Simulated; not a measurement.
Base system: BaF₂ (space group P6_3/mmc, No. 194; a cell from a computed database, its experimental status unchecked).

```
CELL_PARAMETERS angstrom
      4.35767     0.00000     0.00000
     -2.17884     3.77385     0.00000
      0.00000     0.00000     5.99599
ATOMIC_POSITIONS crystal
  Ba 0.33333 0.66667 0.25000
  Ba 0.66667 0.33333 0.75000
  F  0.00000 0.00000 0.50000
  F  0.00000 0.00000 0.00000
  F  0.66667 0.33333 0.25000
  F  0.33333 0.66667 0.75000
```

Cartesian axes are those of the cell as printed.

Levels (PAW): PBEsol (420 eV, scalar-relativistic without spin-orbit coupling); r2SCAN (500 eV, scalar-relativistic without spin-orbit coupling).

Its gap is 5.98 eV with PBEsol and 6.78 eV with r2SCAN.

Perturbation: the cell is stretched by 2.82 % along y with no lateral relaxation, atoms relaxed at fixed cell.

With PBEsol the gap becomes 5.84 eV.

**Question.** If the r2SCAN correction stayed the same, what would the r2SCAN gap be, and what does the r2SCAN run give?

**Answer.** A rigid correction of +0.80 eV gives 6.64 eV. The r2SCAN run gives 6.62 eV, so the two effects roughly add.

Single points use the geometry relaxed with PBEsol. The cells carry an imposed strain or load. Stability against distortions was not tested.
